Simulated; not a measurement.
Si vacancy + C vacancy in 6H silicon carbide (the name describes the start): one set of geometries, relaxed with PBE, evaluated (PAW, plane waves to 420 eV, 500 eV under r2SCAN) with PBE, r2SCAN.

Cell and caveats: 144-site cell; 2×2×1 shifted k-points; start: the Si(h) site; C(h) 1.90 Å away, along c; charged states image-corrected; corrections reach 1.0 eV, so highly charged states may be off by several tenths; relaxed from one start, so a lower configuration may exist; flagged in the runs: a host whose relaxation on this sampling wasn't shown to rest.

```
quantity                                                  PBE  r2SCAN
-------------------------------------------------------  ----  ------
host gap (eV)                                            2.01       ?
ε(0/−1) above the VBM (eV)                               1.33       ?
neutral formation energy against graphite, silicon (eV)  7.78       ?
largest moment on one atom at charge 0 (μB)              0.29       ?
largest moment on one atom at charge −1 (μB)             0.17       ?
```

Q: Given the lower rungs, what does r2SCAN give?

A: 
- host gap (eV), r2SCAN: 2.37
- ε(0/−1) above the VBM (eV), r2SCAN: 1.63
- neutral formation energy against graphite, silicon (eV), r2SCAN: 8.33
- largest moment on one atom at charge 0 (μB), r2SCAN: 0.33
- largest moment on one atom at charge −1 (μB), r2SCAN: 0.21

The program is a first-principles code.
